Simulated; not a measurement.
**Effective masses and thermopower of MgTe under load (space group P6_3mc)**

Consider the following.

```
MgTe
1.0
    4.39820     0.00000     0.00000
   -2.19910     3.80895     0.00000
    0.00000     0.00000     7.13945
Mg Te
2 2
Cartesian
  0.00000   2.53930   7.11404
  2.19910   1.26965   3.54432
  0.00000   2.53930   2.66700
  2.19910   1.26965   6.23673
```

Computed with PBEsol with spin-orbit coupling, rigid bands (plane waves, PAW). Condition of this run: hydrostatic pressure 5 GPa (the target of the relaxation). Geometry: cell and atoms relaxed with PBEsol, then loaded as said. The wurtzite structure is kept under load, though real MgTe tends to turn to the NiAs type under pressure.

* **band gap**: 2.62 eV
* **electron conductivity mass (300 K, dilute)**: 0.32 (x), 0.32 (y), 0.24 (z) mₑ
* **hole conductivity mass (300 K, dilute)**: 1.29 (x), 1.29 (y), 0.73 (z) mₑ
* **effective density of states N_c (300 K)**: 6.3e18 cm⁻³
* **effective density of states N_v (300 K)**: 3.4e19 cm⁻³
* **density-of-states mass, electrons (300 K)**: 0.40 mₑ
* **density-of-states mass, holes (300 K)**: 1.22 mₑ
* **Seebeck coefficient, n-type 1e19 cm⁻³, 300 K**: -318 μV/K
* **best n-type power factor at 300 K for τ = 10 fs (best axis; densities from 1e16 to 1e21 cm⁻³ tried, whether or not they can be reached)**: 33 μW/(cm·K²) at 3e20 cm⁻³
* **Seebeck coefficient, p-type 1e19 cm⁻³, 300 K**: 345 μV/K
* **best p-type power factor at 300 K for τ = 10 fs (best axis; densities from 1e16 to 1e21 cm⁻³ tried, whether or not they can be reached)**: 7.7 μW/(cm·K²) at 1e20 cm⁻³

Rigid bands; masses and Seebeck coefficients take one relaxation time τ for all states and one kind of carrier; polarons and phonon drag are left out.
